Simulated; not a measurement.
```xyz
15
Lattice="16.0000 0.0000 0.0000 0.0000 18.0000 0.0000 0.0000 0.0000 3.1527" Properties=species:S:1:pos:R:3 pbc="T T T"
Ta     5.7564     4.4847     1.5764
Ta     5.6471     6.6587     0.0000
Ta     5.6396     9.0000     1.5764
Ta     5.6471    11.3413     0.0000
Ta     5.7564    13.5153     1.5764
Ta     8.0000     4.3840     0.0000
Ta     8.0000     6.6810     1.5764
Ta     8.0000     9.0000     0.0000
Ta     8.0000    11.3190     1.5764
Ta     8.0000    13.6160     0.0000
Ta    10.2436     4.4847     1.5764
Ta    10.3529     6.6587     3.1527
Ta    10.3604     9.0000     1.5764
Ta    10.3529    11.3413     3.1527
Ta    10.2436    13.5153     1.5764
```

Calculation: PBE (plane waves to 420 eV, PAW). Mesh 1×1×14. No spin polarisation, so a magnetic state wasn't tested. Isolated but for its images some 11 Å away. A model structure. Symmetry and one short period hold its shape; lower forms weren't sought. Values not marked SOC lack spin–orbit coupling. Buckling under compression is shut out by symmetry and the short period.

Q: Say what this body is, and give its properties.

A: Bare Ta wire along [110], 15 atoms a period. An idealised model, cut from the bulk lattice.
largest distance between nuclei across the axis: 10.08 Å
energy over the bulk Ta: +1146 meV/atom
PBE gap: none (under 0.01 eV)
axial stiffness dF/dε: 92 nN
